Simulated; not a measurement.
Base system: LaI₃ (space group Cmcm, No. 63; a cell from a computed database, its experimental status unchecked; layered, stacked along the Cartesian x axis).

```
LaI3
1.0
    2.19910    -6.92161     0.00000
    2.19910     6.92161     0.00000
    0.00000     0.00000     9.98846
La I
2 6
Direct
  0.25674   0.74326   0.75000
  0.74326   0.25674   0.25000
  0.64284   0.35716   0.93625
  0.35716   0.64284   0.06375
  0.35716   0.64284   0.43625
  0.64284   0.35716   0.56375
  0.07727   0.92273   0.25000
  0.92273   0.07727   0.75000
```

Calculations: PBE-D3(BJ), PAW, 420 eV (spin-orbit coupling left out).

One change was made to it. Results:

```
quantity             base     after
---------------  --------  --------
band gap          1.75 eV   1.22 eV
volume per atom  38.01 Å³  32.89 Å³
```

Q: Which of these changes matches the shifts?
(A) pressure 22.5 GPa
(B) pressure 9 GPa
(C) pressure 0.9 GPa
(D) pressure 15 GPa
(E) pressure 4.5 GPa

A: E, pressure 4.5 GPa. For comparison, the band gap in the other runs: pressure 15 GPa gives 0.47 eV; pressure 9 GPa gives 0.86 eV; pressure 0.9 GPa gives 1.61 eV; pressure 22.5 GPa gives zero.

Spin-orbit coupling, missing from the scalar runs, can matter with I. Load acts through the strain it causes; cell and atoms are relaxed under it. No phonon test of stability was made. Competing high-pressure phases were not computed. All final runs are without spin polarisation. The zero or small gap of LaI3 under pressure 22.5 GPa can change with the level of theory.
